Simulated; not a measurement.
Consider a 24-atom cell of (Ti,Ge)O2 started in the anatase structure, site fractions Ti 0.750, Ge 0.250, short-range order 0.00 in the first shell of the mixed sites (0 is random, a negative value favours unlike neighbours), space group P-1 at the end. Its start:

```
CELL_PARAMETERS angstrom
      1.89869    -1.89579    -4.80486
     -7.58866    -0.00007     0.00243
      0.00007     7.58515    -0.00075
ATOMIC_POSITIONS crystal
  Ti 0.98945 0.50268 0.99662
  Ge 0.00978 0.00307 0.00262
  Ti 0.99143 0.49934 0.49855
  Ti 0.00929 0.00057 0.50349
  Ge 0.49022 0.37193 0.12238
  Ti 0.51055 0.87232 0.12838
  Ti 0.49071 0.37443 0.62151
  Ti 0.50857 0.87566 0.62645
  O  0.09344 0.27300 0.02333
  O  0.08549 0.77260 0.02107
  O  0.08168 0.27227 0.52051
  O  0.08863 0.77039 0.52295
  O  0.57332 0.39330 0.89512
  O  0.61211 0.90369 0.90317
  O  0.57166 0.39308 0.39080
  O  0.59453 0.89759 0.39849
  O  0.41832 0.10273 0.60449
  O  0.41137 0.60461 0.60205
  O  0.40656 0.10200 0.10167
  O  0.41451 0.60240 0.10393
  O  0.88789 0.47131 0.22183
  O  0.92668 0.98170 0.22988
  O  0.90547 0.47741 0.72651
  O  0.92834 0.98192 0.73420
```

Methods: PBE (plane waves to 420 eV, PAW); PBE with spin-orbit coupling (plane waves to 420 eV, PAW); HSE06 (plane waves to 420 eV, PAW). Geometries and values that name no level are of the first. Values not marked SOC have no spin–orbit coupling; the runs are not spin-polarised; PBE gaps are too small against experiment. Its k-point mesh 5×3×3, Fermi–Dirac width 0.01 eV. HSE06 ran on meshes of its own (3×2×2); its edges and gaps are taken over the mesh and over extra points off it, mostly where PBE has its edges.

Problem. Predict the alloy's volume, bond lengths and gap.

Solution. 
| Item | Result |
|---|---|
| volume per atom | 11.51 Å³ |
| O–Ti bonds | 1.964 Å on average, from 1.920 to 2.028 (36) |
| Ge–O bonds | 1.922 Å on average, from 1.909 to 1.941 (12) |
| PBE gap over the mesh and listed points off it | 2.54 eV |
| HSE06 gap (3×2×2 mesh) | 4.10 eV |
| PBE gap on the 5×3×3 mesh alone | 2.60 eV without SOC, 2.60 eV with SOC |
